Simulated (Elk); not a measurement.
**Several settings converged on Co (P-3m1, 2 atoms in the cell)**

```xyz
2
Lattice="1.2613 -2.1846 0.0000 1.2613 2.1846 0.0000 0.0000 0.0000 4.0903" Properties=species:S:1:pos:R:3 pbc="T T T"
Co     1.2613     0.7282     1.0726
Co     1.2613    -0.7282     3.0678
```
Moments meant for the start (each program seeds them in its own way; μB, in the order of the atoms Co Co): 2.0 2.0.

Base method: LDA (PW92), all-electron FP-LAPW, Elk's shipped species files, LAPW+lo basis run with Elk.

Base settings: xctype = 3; spinpol = true; rgkmax = 8; stype = 3; swidth = 0.00367493 Ha; ngridk = 5 5 3; reducebf = 0.8; gmaxvr = 14 1/bohr; nxoapwlo = 1; rmtscf = 0.91.

**The density cutoff**

The second cell is the first with its lattice scaled by 0.98.

The mesh stays at the base's, so the ladder's end is converged at best in this setting alone.

Only quantities that move along the ladder and can be compared are tabulated.

| gmaxvr | free energy less the last step's (meV/atom) | energy of the compressed cell less the first (meV/atom) |
|---|---|---|
| 7.3 1/bohr | 0.29 | -80.54 |
| 8.2 1/bohr | 0.66 | -80.48 |
| 9 1/bohr | -0.23 | -80.00 |
| 10.4 1/bohr | 0.45 | -80.67 |
| 11.6 1/bohr | 0.43 | -81.26 |
| 12.7 1/bohr | 0.22 | -80.35 |
| 14 1/bohr | -0.16 | -80.74 |
| 14.7 1/bohr | 0.00 | -80.84 |

Coarsest gmaxvr that holds the free energy within 0.5 meV/atom of the last step, with all finer ones: 9 1/bohr; the step before is off by 0.66 meV/atom.

Coarsest gmaxvr that holds the energy of the compressed cell less the first within 0.2 meV/atom of the last step, with all finer ones: 14 1/bohr; the step before is off by 0.49 meV/atom.

**The setting lmaxapw**

The mesh stays at the base's, so the ladder's end is converged at best in this setting alone.

Only quantities that move along the ladder and can be compared are tabulated.

```csv
lmaxapw,free energy less the last step's (meV/atom)
6,-40.18
7,-19.33
9,-2.25
10,-0.43
12,-0.01
14,0.00
```

Coarsest lmaxapw that holds the free energy within 5 meV/atom of the last step, with all finer ones: 9; the step before is off by 19 meV/atom.

**The setting lmaxo**

The mesh stays at the base's, so the ladder's end is converged at best in this setting alone.

Only quantities that move along the ladder and can be compared are tabulated.

| lmaxo | free energy less the last step's (meV/atom) | net moment (μB/atom) |
|---|---|---|
| 3 | 5.40 | 1.691 |
| 4 | 8.03 | 1.731 |
| 5 | 2.73 | 1.732 |
| 7 | 0.22 | 1.732 |
| 8 | 0.00 | 1.732 |

Coarsest lmaxo that holds the free energy within 5 meV/atom of the last step, with all finer ones: 5; the step before is off by 8.0 meV/atom.

Coarsest lmaxo that holds the net moment within 0.02 μB/atom of the last step, with all finer ones: 4; the step before is off by 0.041 μB/atom.

On the base run: the starting cell has typed, rounded lattice constants, without a prior relaxation at this level. Its lattice was rescaled by up to half a per cent. One atom was moved a little off its site on purpose. The magnetic order is the one reached from the typed start; others were not searched systematically. Values depend on the basis (sphere radii, cutoffs, local orbitals), which need not be converged. Without a gap this mesh is coarse (it stands for a supercell whose shortest vector is 12 Å).

Left out of this page: 2 runs of the series outside the window shown, repeating another row's setting, or not comparable.
